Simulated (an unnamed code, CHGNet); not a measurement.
For CsGeI3 (R3m, No. 160; start COD 4123710), the machine-learned potential CHGNet 0.3.0 (trained on PBE and PBE+U data) gives:

| Property | Result |
|---|---|
| lattice parameter a | 8.549 Å |
| c axis length | 12.387 Å |

Task: What does r²SCAN (unnamed code, plane waves, PAW) give for the same quantities?

Result: 
- lattice constant a: 8.450 Å (falls by 1.2 %)
- lattice parameter c: 10.841 Å (falls by 12 %)

Changes are worked out from the printed values.

Unless a cell is named, each level is at its own relaxed cell (CHGNet 0.3.0 52.27, r²SCAN 44.69 Å³/atom).

Caveats: the relaxation could not lower the start's symmetry, so the cell can be a saddle point above a distorted one (CHGNet 0.3.0, r²SCAN). The unnamed code's density-functional and Hartree–Fock values are scalar-relativistic unless marked +SOC, with PAW data made under PBE.
